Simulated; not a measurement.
The reference is Ag in the fcc (Cu type) structure (space group Fm-3m, No. 225; relaxed with 0.1 eV smearing).

```
Ag
1.0
    0.00000     2.07416     2.07416
    2.07416     0.00000     2.07416
    2.07416     2.07416     0.00000
Ag
1
Cartesian
  0.00000   0.00000   0.00000
```

Cartesian axes are those of the cell as printed.

All numbers come from an electronic-structure code, PBE, PAW, cutoff 420 eV, no SOC.

Strains are applied to the cell and any free atomic positions relax.

One change was made to it. Results:

The shortest interatomic distance decreases by 0.136 bohr to 5.407 bohr; the energy increases by 17 meV/atom.

Task: Which change produced these results?
A) uniaxial strain ε_xx = −5.27 %
B) isotropic strain +3.79 %
C) uniaxial strain ε_zz = −1.80 %
D) uniaxial strain ε_zz = −4.96 %

Result: D, uniaxial strain ε_zz = −4.96 %. For comparison, the energy relative to the base in the other runs: isotropic strain +3.79 % gives +55 meV/atom; uniaxial strain ε_zz = −1.80 % gives +2.1 meV/atom; uniaxial strain ε_xx = −5.27 % gives +19 meV/atom.

No phonon test of stability was made.
